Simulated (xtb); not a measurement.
xtb 6.7.1, GFN2-xTB: Ca(hfac)(k2OAc)(tmeda), 46 atoms. The geometry is a generated start, not checked to be a minimum at this level.

| Quantity | Value |
|---|---|
| run flags | --grad |
| method | GFN2-xTB |
| --acc | 1 (default) |
| --etemp (K) | 300 (default) |
| basis functions | 130 |
| valence electrons | 150 |

One run each on 1 thread. Values of broydamp tried: 0.02, 0.05, 0.1, 0.2, 0.4 (default), 0.6, 0.8, 1.

Problem. How does the count of SCC iterations change with broydamp, and where is it least?

Solution. Fewest SCC iterations, within one of each other: 0.2 with 14, 0.4 (default) with 13, 0.6 with 14. The count rises to 23 at 0.02. All converge to one solution.

```
broydamp       SCC iterations            end
-------------  --------------  -------------
0.02                       23  same solution
0.05                       20  same solution
0.1                        17  same solution
0.2                        14  same solution
0.4 (default)              13  same solution
0.6                        14  same solution
0.8                        15  same solution
1                          15  same solution
```
